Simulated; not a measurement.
# SrIF, pressure series

Take SrIF (space group P4/nmm, No. 129; a = 4.2004 Å, c = 8.9169 Å; a cell from a computed database, its experimental status unchecked; layered, stacked along the Cartesian z axis) as the base.

Cell and atoms are relaxed at each pressure.

Levels (PAW): PBEsol (420 eV, without spin-orbit coupling); r2SCAN (500 eV, spin-orbit coupling left out); HSE06 (420 eV, no spin-orbit coupling).

Band gaps by level, all at the geometries relaxed with PBEsol:

| case | PBEsol | r2SCAN | HSE06 |
|---|---|---|---|
| base | 4.34 eV | 5.00 eV | 5.51 eV |
| pressure 0.3 GPa | 4.29 eV | 4.93 eV | 5.44 eV |
| pressure 0.7 GPa | 4.22 eV | 4.86 eV | 5.36 eV |

Single points use the geometry relaxed with PBEsol. With I present, leaving out spin-orbit coupling can change the band edges. Load acts through the strain it causes; cell and atoms are relaxed under it. No phonon test of stability was made. No dispersion term is included in the PBEsol runs.
